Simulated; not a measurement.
Consider a (11-20) superlattice of 7 layers of AlAs and 7 of ZnSe (both in the wurtzite type), in-plane lattice that of AlAs; the cell holds Al14As14Zn14Se14 (AlAs and ZnSe held in this type, which need not be the stable form). Offsets are the edge of ZnSe less that of AlAs.

Methods: PBE (plane waves to 420 eV, PAW); HSE06 (plane waves to 420 eV, PAW). Geometries and values that name no level are of the first. No spin–orbit coupling; PBE gaps are too small against experiment. Its k-point mesh 4×4×1, Fermi–Dirac width 0.01 eV. HSE06 ran on meshes of its own (3×3×1, 3×3×5); its edges and gaps are taken over the mesh and over extra points off it, mostly where PBE has its edges.

Task: Predict its period, gap and band alignment.

Result: 
- period = 28.32 Å
- in-plane lattice vector = 7.000 Å
- PBE gap of the superlattice over the mesh and listed points off it = 1.17 eV
- HSE06 gap of the superlattice over the mesh and listed points off it = 2.04 eV
- valence offset, ZnSe less AlAs (PBE) = -0.52 eV
- valence offset, ZnSe less AlAs (HSE06 edges on the PBE line-up) = -0.72 eV
